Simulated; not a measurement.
The starting structures come from a database of crystals and need not be the phases stable at ambient conditions.

 Where the default PAW files enter, the runs use the earlier of the program's two default sets.

By PBEsol, the system below comes out a metal.

```
CELL_PARAMETERS angstrom
      3.53498     0.00000     0.00000
      0.00000     3.53498     0.00000
      1.76749    -1.76749     1.76749
ATOMIC_POSITIONS crystal
  Hf 0.00000 0.00000 0.00000
```

Space group of this cell: Im-3m, bcc (W type). The cell is taken as given; by PBEsol its mean pressure is -3.8 GPa.

The numbers are results of PBEsol (plane waves, PAW), not measurements.

The current runs along the normal of the first two printed vectors; no spin-orbit coupling. Scaled by the factor s: the length along the current (ions clamped). The meshes follow the cell: 34×34×34 and 26×26 across at s = 0.97, 32×32×32 and 26×26 across at s = 1.00, 32×32×32 and 26×26 across at s = 1.03.

```tsv
s	mean pressure (GPa)	ballistic conductance per area (both spins) (× 10¹⁵ S/m²)
0.97	-0.7	1.56
1.00	-3.8	1.45
1.03	-6.4	?
```

**Question.** Take the slope of the ballistic conductance per area (both spins) against ln s from the two given rows, extrapolate to s = 1.03, and say what the run there gives.

**Answer.** Slope = (1.56 − 1.45) / ln 0.97 = -3.61 × 10¹⁵ S/m². The line gives 1.45 + (-3.61) × ln 1.03 = 1.34 × 10¹⁵ S/m². The run gives 1.36 × 10¹⁵ S/m², which agrees with the line within the rounding of the rows.
